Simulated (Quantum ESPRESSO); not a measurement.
## Several settings converged on Zr (P-3m1, 2 atoms in the cell)

```yaml
crystal:
  lattice:
    - [1.62308, -2.81125, 0.00000]
    - [1.62308, 2.81125, 0.00000]
    - [0.00000, 0.00000, 5.17575]
  atoms:
    - { symbol: Zr, position: [0.33333, 0.66667, 0.25966] }
    - { symbol: Zr, position: [0.66667, 0.33333, 0.75000] }
```

Base method: PBE, SSSP 1.1.2 efficiency (PBE) pseudopotentials (plane waves; Quantum ESPRESSO 7.5).

Base settings: ecutwfc = 40 Ry; ecutrho = 320 Ry; occupations = smearing; smearing = gauss; degauss = 0.0073499 Ry; potentials = {Zr: Zr_pbe_v1.uspp.F.UPF}; K_POINTS = automatic 4 4 3 0 0 0; conv_thr = 1e-11 Ry; mixing_beta = 0.7.

The count of work is k-points × plane waves × bands × iterations; it is no time. 

**The cutoff for other potential files**

Level: DFT, PBE, plane waves, SSSP 1.1.2 precision (PBE) pseudopotentials.

Moved along: ecutrho.

The second cell is the first with its lattice scaled by 0.98.

The mesh stays at the base's, so the ladder's end is converged at best in this setting alone.

Only quantities that move along the ladder and can be compared are tabulated.

| ecutwfc | free energy less the last step's (meV/atom) | energy of the compressed cell less the first (meV/atom) | pressure (GPa) | count of work / last |
|---|---|---|---|---|
| 22 Ry | 14.64 | 27.47 | -0.88 | 0.12 |
| 35 Ry | 2.32 | 26.42 | 0.01 | 0.23 |
| 42 Ry | 1.72 | 26.42 | 0.01 | 0.27 |
| 50 Ry | 1.55 | 26.40 | 0.02 | 0.39 |
| 75 Ry | 0.37 | 26.37 | 0.02 | 0.79 |
| 100 Ry | 0.00 | 26.36 | 0.02 | 1.0 |

Coarsest ecutwfc that holds the pressure within 0.2 GPa of the last step, with all finer ones: 35 Ry, at 0.23 of the last step's count of work; the step before is off by 0.90 GPa.

State of the free energy at the end of the ladder: still drifting one way, by 1.5 meV/atom over the last two steps, so the last step is no safe reference.

Coarsest ecutwfc that holds the energy of the compressed cell less the first within 1 meV/atom of the last step, with all finer ones: 35 Ry, at 0.23 of the last step's count of work; the step before is off by 1.1 meV/atom.

The energy difference between the two cells stays within 1 meV/atom of the last step's from 35 Ry on, the total only from 75 Ry on: much of the error is common to both cells and cancels.

**The density cutoff**

The mesh stays at the base's, so the ladder's end is converged at best in this setting alone.

Only quantities that move along the ladder and can be compared are tabulated.

| ecutrho | free energy less the last step's (meV/atom) |
|---|---|
| 80 Ry | -2.31 |
| 120 Ry | -0.32 |
| 160 Ry | 0.17 |
| 200 Ry | 0.10 |
| 240 Ry | 0.05 |
| 320 Ry | -0.02 |
| 400 Ry | -0.02 |
| 480 Ry | 0.00 |
| 640 Ry | 0.00 |

Coarsest ecutrho that holds the free energy within 1 meV/atom of the last step, with all finer ones: 120 Ry; the step before is off by 2.3 meV/atom.

On the base run: the starting cell has typed, rounded lattice constants, without a prior relaxation at this level. Its lattice was rescaled by up to half a per cent. One atom was moved a little off its site on purpose. Without a gap this mesh is coarse (it stands for a supercell whose shortest vector is 13 Å).
